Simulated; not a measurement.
A calculation on ZrSeS (P3m1, No. 156, 3 atoms in the cell; start mp-1215215) returned lattice constant a 3.646 Å, lattice parameter c 5.818 Å.

### Question
Which level of theory produced these numbers?
(A) PBE
(B) r²SCAN+rVV10
(C) LDA
(D) r²SCAN

### Answer
C, LDA

The others give: r²SCAN 3.749 Å, 6.269 Å; PBE 3.741 Å, 6.867 Å; r²SCAN+rVV10 3.731 Å, 6.030 Å.

Unless a cell is named, each level is at its own relaxed cell (LDA 22.32, PBE 27.74, r²SCAN 25.44, r²SCAN+rVV10 24.23 Å³/atom).

Caveats: the relaxation could not lower the start's symmetry, so the cell can be a saddle point above a distorted one (PBE). The program's density-functional and Hartree–Fock values are scalar-relativistic unless marked +SOC, with PAW data made under PBE.

A start named mp-… is a Materials Project structure, which need not be a measured phase.
